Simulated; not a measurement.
Functionals compared on the (111) surface of rock-salt NbN (a high-symmetry phase, unstable at 0 K and held by its symmetry) in its 1x1 cell (cut with top plane N, bottom plane N), outermost plane spacing 1.28 Å in the ideal cut (one of several cuts of this face), with 1 N a cell over the bulk's ratio, in the program (plane waves, PAW). The structure was relaxed with PBE; the other rows are single points on it. Cutoff 420 eV (500 eV for r2SCAN).

Slab: 9 atoms, N5Nb4, 10.2 Å thick at the start (thin: gaps and levels are the slab's own); k 14x14x1, smearing 0.1 eV, dipole-corrected; all atoms relaxed; start symmetry kept, larger cells not searched; no spin, no spin-orbit, no U. These notes are the PBE run's.

| functional | work function of the top face (eV) | rough cost of the single point |
|---|---|---|
| PBE | 5.60 | – |
| LDA | 5.97 | about 20 core-seconds (a rough figure) |
| PBEsol | 5.69 | roughly 21 core-seconds |
| RPBE | ___ | about 25 core-seconds (a rough figure) |
| r2SCAN | 5.66 | very roughly 50 core-seconds |

Q: Complete the blanks.

A: 
- RPBE, work function of the top face (eV): 5.45

The program is a code for electronic structure.
